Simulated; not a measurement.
Start of a relaxation of (GaP)6/(CdO)2 wurtzite (10-10) superlattice on GaP (GaP and CdO held in this type, which need not be the stable form):

```
CELL_PARAMETERS angstrom
      3.88195     0.00000     0.00000
      0.00000     6.39576     0.00000
      0.00000     0.00000    26.20756
ATOMIC_POSITIONS crystal
  Ga 0.00000 0.00000 0.00000
  P  0.00000 0.37600 0.00000
  Ga 0.50000 0.50000 0.04275
  P  0.50000 0.87600 0.04275
  Ga 0.50000 0.00000 0.12825
  P  0.50000 0.37600 0.12825
  Ga 0.00000 0.50000 0.17100
  P  0.00000 0.87600 0.17100
  Ga 0.00000 0.00000 0.25651
  P  0.00000 0.37600 0.25651
  Ga 0.50000 0.50000 0.29926
  P  0.50000 0.87600 0.29926
  Ga 0.50000 0.00000 0.38476
  P  0.50000 0.37600 0.38476
  Ga 0.00000 0.50000 0.42751
  P  0.00000 0.87600 0.42751
  Ga 0.00000 0.00000 0.51301
  P  0.00000 0.37600 0.51301
  Ga 0.50000 0.50000 0.55577
  P  0.50000 0.87600 0.55577
  Ga 0.50000 0.00000 0.64127
  P  0.50000 0.37600 0.64127
  Ga 0.00000 0.50000 0.68402
  P  0.00000 0.87600 0.68402
  Cd 0.00000 0.00000 0.76518
  O  0.00000 0.37600 0.76518
  Cd 0.50000 0.50000 0.80360
  O  0.50000 0.87600 0.80360
  Cd 0.50000 0.00000 0.88042
  O  0.50000 0.37600 0.88042
  Cd 0.00000 0.50000 0.91884
  O  0.00000 0.87600 0.91884
```

All values below come from PBE (plane waves to 420 eV, PAW). Spin–orbit coupling is left out. Its k-point mesh 8×5×1, Fermi–Dirac width 0.01 eV.

Held fixed: cell quantities a, b, angles; free forces relaxed under 0.02 eV/Å.

What does it relax into, and how much energy is released?

The energy falls by 1.564 eV, and the end has space group Pmc2_1, which the start had and the run cannot lower.

```
CELL_PARAMETERS angstrom
      3.88195     0.00000     0.00000
      0.00000     6.39576     0.00000
      0.00000     0.00000    25.84835
ATOMIC_POSITIONS crystal
  Ga 0.00000 0.98688 0.99379
  P  0.00000 0.35873 0.99822
  Ga 0.50000 0.48084 0.04083
  P  0.50000 0.85506 0.03653
  Ga 0.50000 0.98297 0.12384
  P  0.50000 0.35630 0.12724
  Ga 0.00000 0.48280 0.16987
  P  0.00000 0.85674 0.16749
  Ga 0.00000 0.98321 0.25437
  P  0.00000 0.35716 0.25640
  Ga 0.50000 0.48327 0.29953
  P  0.50000 0.85727 0.29780
  Ga 0.50000 0.98327 0.38449
  P  0.50000 0.35727 0.38622
  Ga 0.00000 0.48321 0.42965
  P  0.00000 0.85716 0.42762
  Ga 0.00000 0.98280 0.51415
  P  0.00000 0.35674 0.51653
  Ga 0.50000 0.48297 0.56017
  P  0.50000 0.85630 0.55678
  Ga 0.50000 0.98084 0.64318
  P  0.50000 0.35506 0.64749
  Ga 0.00000 0.48688 0.69023
  P  0.00000 0.85873 0.68579
  Cd 0.00000 0.05106 0.77215
  O  0.00000 0.41805 0.76267
  Cd 0.50000 0.57152 0.79751
  O  0.50000 0.92614 0.80864
  Cd 0.50000 0.07152 0.88651
  O  0.50000 0.42614 0.87537
  Cd 0.00000 0.55106 0.91187
  O  0.00000 0.91805 0.92135
```
